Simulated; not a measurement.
Start from Rh in the fcc (Cu type) structure (space group Fm-3m, No. 225; a = 3.755 Å; relaxed with 0.1 eV smearing). Axes: x, y, z lie along the cube axes.

Calculations: LDA, spin-orbit coupling left out.

Strains are applied to the cell and any free atomic positions relax.

One change was made to it. Results:

| quantity | base | after |
|---|---|---|
| shortest interatomic distance | 2.655 Å | 2.625 Å |
| energy relative to the base (free energy F) | 0 meV/atom | +4.7 meV/atom |

Task: Name the change that was made.
A) tensor shear ε_xy = +1.71 %
B) tensor shear ε_xy = +2.00 %
C) tensor shear ε_xy = +1.14 %

Result: C, tensor shear ε_xy = +1.14 %. For comparison, the energy relative to the base in the other runs: tensor shear ε_xy = +1.71 % gives +11 meV/atom; tensor shear ε_xy = +2.00 % gives +15 meV/atom.

Whether these cells are dynamically stable was not tested. All final runs are without spin polarisation.
